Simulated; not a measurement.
AlB2-type AlB2 was calculated with r²SCAN-D4 (plane waves, PAW).

Numerical settings: plane-wave cutoff 560 eV, 24×24×18 k mesh (along the axes of the cell as run), Fermi–Dirac smearing 0.05 eV, scalar-relativistic PAW data made under PBE.

Shape and atoms are relaxed at each volume.

Pressure at four volumes; x = ln(V/8.359 Å³). One pressure is withheld.

| V (Å³/atom) | x | P (GPa) |
|---|---|---|
| 8.024 | -0.0409 | 8.48 |
| 8.359 | 0.0000 | 0.00 |
| 8.526 | 0.0198 | -3.66 |
| 8.693 | 0.0392 | ? |

Q: Pass a parabola P(x) through the three rows shown, estimate the bulk modulus and its pressure derivative near zero pressure, and predict the withheld pressure.

A: Slopes between the rows: (0.00 − (8.48))/(0.0000 − (-0.0409)) = -207.33 and (-3.66 − (0.00))/(0.0198 − (0.0000)) = -184.85 GPa. Their difference over the span 0.0607 is c = 22.48/0.0607 = 370.3 GPa, so P(x) = 8.48 + (-207.33)(x − (-0.0409)) + 370.3 (x − (-0.0409))(x − (0.0000)). At the middle row B = −dP/dx = −[-207.33 + 370.3 × 0.0409] = 192.2 GPa, and B′ = dB/dP = 2c/B = 3.9. At x = 0.0392 the parabola gives -6.96 GPa; the run gives -6.98 GPa. The Birch–Murnaghan fit to the energies at all volumes has B0 = 192 GPa and B′ = 3.9.

Measured, for comparison: bulk modulus 170 ± 1 GPa (300 K, no zero-point or thermal correction, Al-deficient sample, Al0.89B2; as tabulated in Loa et al. (2002), arXiv:cond-mat/0206051). Computed (rounded) less measured: bulk modulus +13 %.

Note: the bulk modulus comes from volumes at which shape and atoms were relaxed.
